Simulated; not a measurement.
Base system: PbTiO3 (space group P4mm, No. 99).

```
PbTiO3
1.0
    3.86044     0.00000     0.00000
    0.00000     3.86044     0.00000
    0.00000     0.00000     4.26010
Ti Pb O
1 1 3
Cartesian
  1.93022   1.93022   1.98465
  0.00000   0.00000   0.02554
  1.93022   1.93022   3.74618
  1.93022   0.00000   1.60770
  0.00000   1.93022   1.60770
```

Cartesian axes are those of the cell as printed.

Calculations: DFT with PBEsol, PAW potentials and a 420 eV plane-wave cutoff, no SOC.

Base values:

Smallest direct gap: 2.36 eV
Shortest interatomic distance: 1.762 Å

It is then changed as follows: uniaxial stress, 1 GPa tension along z; all other stress components relax to zero.

### Question
What does the calculation give for the smallest direct gap, shortest interatomic distance and energy relative to the base after the change?

### Answer
The smallest direct gap rises by 0.44 eV (2.36 eV → 2.80 eV); the shortest interatomic distance drops by 0.018 Å (1.762 Å → 1.744 Å); the energy increases by 2.8 meV/atom.

Spin-orbit coupling, missing from the scalar runs, can matter with Pb. Load acts through the strain it causes; cell and atoms are relaxed under it. Beyond what the load breaks, stability against distortions was not tested. All final runs are without spin polarisation.
